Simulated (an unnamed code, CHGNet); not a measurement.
For GaSe (P-6m2, No. 187), the machine-learned potential CHGNet-r²SCAN (trained on r²SCAN data) gives:

| Item | Value |
|---|---|
| lattice parameter a | 3.780 Å |
| c axis length | 15.970 Å |

Q: What does r²SCAN (unnamed code, PAW) give for the same quantities?

A: 
- lattice constant a: 3.772 Å (shrinks by 0.2 %)
- lattice parameter c: 16.670 Å (rises by 4.4 %)

Changes are worked out from the printed values.

Unless a cell is named, each level is at its own relaxed cell (CHGNet-r²SCAN 24.70, r²SCAN 25.68 Å³/atom).

The unnamed code's density-functional and Hartree–Fock values are scalar-relativistic unless marked +SOC, with PAW data made under PBE.
